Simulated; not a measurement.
```
TlBr
1.0
    3.69714     0.00000     0.00000
    0.00000     3.69714     0.00000
    0.00000     0.00000     3.69714
Tl Br
1 1
Direct
  0.00000   0.00000   0.00000
  0.50000   0.50000   0.50000
```

Computed with PBEsol+D3BJ with spin-orbit coupling, rigid bands (plane waves, PAW). Condition of this run: hydrostatic pressure 5 GPa (the target of the relaxation). How the cell was made: cell and atoms relaxed with PBEsol+d3bj, then loaded as said.

**Question.** Is this a good metal at this level?

**Answer.** No. No gap is resolved, and few carriers conduct, as in a semimetal or a zero-gap semiconductor. N(E_F) = 0.022 states/eV a cell at 300 K and the Drude plasma energy along the best axis is 0.35 eV, against 9 to 13 eV for Cu, Ag and Al at such levels.
